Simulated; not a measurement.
Ru (hcp), cell Ru48, begun in the crystal structure, held near 7 GPa [in the run: it stayed crystalline; mean temperature 302 K (target 300 K); under uneven stress (diagonal components 0.8 GPa apart)]; MD at a mean temperature of 302 K and a mean pressure of 7.1 GPa, 6.6 ps sampled (in preparation the cell's angles were held), k-points: one point, (1/4, 1/4, 1/4), no spin polarisation or spin-orbit coupling.

Prepared at the same level. The single k-point off the zone centre breaks the cell's symmetry and adds a spurious shear stress. On the run's last frame a denser k-mesh moved the forces by 0.092 eV/Å rms, the static pressure by 0.43 GPa and the free energy by 12 meV/atom, which is about how far such values are converged. Warnings of the run: stress scf threshold loose, symmetry auto disabled.

Estimate the coordination of Ru (bonds up to Ru-Ru 3.22 Å); Ru-Ru-Ru angle; first peak of g(r) that the program with PBE returns for this input.


The coordination of Ru (bonds up to Ru-Ru 3.22 Å) is 12.00 (12-fold 100 %), the Ru-Ru-Ru angle is mean 97°, spread 34°, most frequent in the histogram bin at 58.5° (the bin at 61.5° is almost as high) and the first peak of g(r) is 2.67 Å, height 11.1.
